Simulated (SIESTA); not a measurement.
A working SIESTA input for CsPbI₃ (Pm-3m, 5 atoms in the cell) (DFT, GGA PBE, numerical atomic orbitals DZP, PseudoDojo PBE standard norm-conserving potentials (rewritten from UPF to PSML)):

```
# files in the folder: Cs.psml Pb.psml I.psml (PseudoDojo PBE standard)
SystemName  CsPbI3
SystemLabel cspbi3

NumberOfAtoms                5
NumberOfSpecies              3
%block ChemicalSpeciesLabel
  1 55 Cs
  2 82 Pb
  3 53 I
%endblock ChemicalSpeciesLabel
LatticeConstant              1.0 Ang
%block LatticeVectors
     6.291455000    0.000000000    0.000000000
     0.000000000    6.291455000    0.000000000
     0.000000000    0.000000000    6.291455000
%endblock LatticeVectors
AtomicCoordinatesFormat      Ang
%block AtomicCoordinatesAndAtomicSpecies
     3.145727500    3.145727500    3.145727500  1
     0.000000000    0.000000000    0.000000000  2
     0.000000000    0.000000000    3.145727500  3
     3.145727500    0.000000000    0.000000000  3
     0.000000000    3.145727500    0.000000000  3
%endblock AtomicCoordinatesAndAtomicSpecies

XC.functional                GGA
XC.authors                   PBE
PAO.BasisSize                DZP
PAO.EnergyShift              0.005 Ry
MeshCutoff                   300 Ry
%block kgrid.MonkhorstPack
    4   0   0  0.0
    0   4   0  0.0
    0   0   4  0.0
%endblock kgrid.MonkhorstPack
OccupationFunction           FD
ElectronicTemperature        10 K

MaxSCFIterations             150
SCF.Mixer.Method             Broyden
SCF.Mixer.Weight             0.25
SCF.Mixer.History            6
SCF.DM.Tolerance             1.0E-05
Diag.ParallelOverK           true
WriteForces                  true
```

The run converged in 16 iterations: free energy E − TS -3597.0868 eV; top of the valence band (on the code's own zero) -4.87 eV; gap on the k-point mesh 1.30 eV; pressure 1.12 GPa. Each of these slips is then made, one at a time:

(1)
```diff
-SystemName  CsPbI3
+SystemName  CsPb2I3
-NumberOfAtoms                5
+NumberOfAtoms                6
+    -0.452374489   -0.182684979    0.109471317  2
```

(2)
```diff
-# files in the folder: Cs.psml Pb.psml I.psml (PseudoDojo PBE standard)
+# files in the folder: Cs.psml Pb.psml I.psml (PseudoDojo LDA standard)
```

(3)
```diff
+NetCharge                    -1.0
```

Q: What happens in each case?

A: 
(1) One atom entered twice. The run converged in 19 iterations without an error; against the sound input the pressure goes from 1.12 to 1053 GPa, the largest force goes from 0.000 to 9824 eV/Å and no clean gap remains on the mesh (levels overlap or are partly filled), against 1.30 eV before. The full log also holds: “siesta: WARNING: Atoms     2     6 too close: rij =    0.500000 Ang” and “siesta: WARNING: Atoms     8    12 too close: rij =    0.500000 Ang”.

(2) Potentials made for another functional. The run converged in 16 iterations without an error; against the sound input the pressure goes from 1.12 to 0.93 GPa and the gap on the mesh goes from 1.302 to 1.369 eV. The full log also holds: “xc_check: WARNING: Pseudopotential generated with LDA PW92 functional”.

(3) An unintended net charge. The run ended unconverged after 150 iterations.

The starting cell comes from a database of computed structures (which also holds hypothetical and non-ambient phases and stackings), without a prior relaxation at this level. Its lattice was rescaled by a random factor within 2.5 % of one. Spin-orbit coupling is off. Values carry the incompleteness of an atom-centred basis. The basis of the alkali or alkaline-earth atoms may lack their empty d shell, which can raise the gap.

Left out of this page: 3 runs of the series outside the window shown, repeating another row's setting, or not comparable.
